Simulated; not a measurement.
Consider the following.

```yaml
crystal:
  lattice:
    - [4.41242, 0.00000, 0.00000]
    - [0.00000, 4.41242, 0.00000]
    - [0.00000, 0.00000, 2.87651]
  atoms:
    - { symbol: Ge, position: [0.50000, 0.50000, 0.50000] }
    - { symbol: Ge, position: [0.00000, 0.00000, 0.00000] }
    - { symbol: O, position: [0.30577, 0.30577, 0.00000] }
    - { symbol: O, position: [0.69423, 0.69423, 0.00000] }
    - { symbol: O, position: [0.19423, 0.80577, 0.50000] }
    - { symbol: O, position: [0.80577, 0.19423, 0.50000] }
```

Space group of this cell: P4_2/mnm, rutile. The cell is taken as given; by r2SCAN its mean pressure is -1.0 GPa.

The numbers are results of r2SCAN (plane waves, PAW), not measurements.

The current runs along the normal of the first two printed vectors; no spin-orbit coupling. Scaled by the factor s: the length along the current (ions clamped). The meshes follow the cell: 8×8×12 and 8×8 across at s = 0.97, 8×8×10 and 8×8 across at s = 1.00, 8×8×10 and 8×8 across at s = 1.03.

```json
[
 {"s": "0.97", "mean pressure (GPa)": "9.5", "slowest mid-gap decay constant κ (1/Å)": "0.259"},
 {"s": "1.00", "mean pressure (GPa)": "-1.0", "slowest mid-gap decay constant κ (1/Å)": "0.226"},
 {"s": "1.03", "mean pressure (GPa)": "-9.5", "slowest mid-gap decay constant κ (1/Å)": "?"}
]
```

Q: Take the slope of the slowest mid-gap decay constant κ against ln s from the two given rows, extrapolate to s = 1.03, and say what the run there gives.

A: Slope = (0.259 − 0.226) / ln 0.97 = -1.08 1/Å. The line gives 0.226 + (-1.08) × ln 1.03 = 0.194 1/Å. The run gives 0.192 1/Å, 0.002 1/Å under the line, 6 % of the predicted step.
